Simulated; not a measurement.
BeSe under load (space group Imm2), PBEsol with spin-orbit coupling, rigid bands run with an electronic-structure code. Condition of this run: uniaxial stress along [110] of -2 GPa (compression positive) (the target of the relaxation). Band gap 2.23 eV, N_c = 6.71e18 cm⁻³ and N_v = 1.03e19 cm⁻³ at 300 K, conductivity masses along x (a = (0.02, 2.58, 2.55) Å; b = (2.58, 0.02, 2.55) Å; c = (2.60, 2.60, 0.00) Å) of 0.281 mₑ (electrons) and 0.550 mₑ (holes). Take k_BT = 0.02585 eV.

A film of it is 5 nm thick, with its normal along the direction named. Estimate the confinement energies in an infinite well.

ħ²π²/(2m t²) = 0.376 eV·nm²/(m/mₑ × t²) gives 53.5 meV for electrons and 27.3 meV for holes, so the gap would widen to about 2.31 eV. Finite barriers and nonparabolic bands lower this, and with several valleys or bands the heaviest mass along the normal sets the lowest level, not this average.

What built-in voltage has an abrupt junction with N_A = 1e16 and N_D = 1e18 cm⁻³, all dopants ionised?

V_bi = E_g/e − (k_BT/e) ln(N_c N_v/(N_A N_D)) = 2.23 − 0.02585 × 8.84 = 2.00 V, for the computed gap.

Find the intrinsic carrier density and the intrinsic Fermi level.

n_i = √(N_c N_v) exp(−E_g/2k_BT) = 8.31e18 × exp(−43.13) = 1.5e0 cm⁻³. The level lies (k_BT/2) ln(N_v/N_c) = 6 meV from mid-gap (positive towards the conduction band). Each 0.1 eV added to the gap lowers n_i by a factor of 6.9.

Rigid bands with the computed gap; masses take one relaxation time for all states.
